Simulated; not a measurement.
## Functionals side by side, with their cost (level): the (111) slab of CaO (cut from a parent of space group no. 225; 24 atoms in the cell)

Cell: a = 6.7983 Å, b = 6.7983 Å, c = 18.9384 Å, α = 90.00°, β = 90.00°, γ = 60.00°.

Program: an electronic-structure code, PAW files; each row names its functional.

Base settings: kpoints.mp_grid.grid = 3 3 1; hamiltonian.xc = pbe; hamiltonian.pseudopotentials = {kind: paw} (the program's default PAW files); scf.occupations.method = fermi_dirac; scf.occupations.width = 0.05 eV; efield.axis = 3; efield.dipole_correction = true.

Differences are taken from r2SCAN, a reference of convenience: it is no measurement, and no ranking of the functionals follows.

Core times come from one kind of shared machine and are given to one figure; runs under 30 s give none.

The starting cell comes from a database of computed structures (which also holds hypothetical and non-ambient phases and stackings), without a prior relaxation at this level. The slab is cut from that crystal, and its faces are unrelaxed. Spin polarisation is off, though cut faces can carry moments; the slab shows no gap. In the base run, forces exceed 1 eV/Å.

```
level       largest difference in the force on any atom (eV/Å)  core time / reference (rough)
----------  --------------------------------------------------  -----------------------------
LDA (PW92)                                               0.331                            0.5
PBEsol                                                   0.184                            0.6
RPBE                                                     0.430                            0.5
revPBE                                                   0.371                            0.4
BLYP                                                     0.338                            0.4
PBE                                                      0.204                            0.4
r2SCAN                                                   0.000                              1
```

Keys are those of the program.
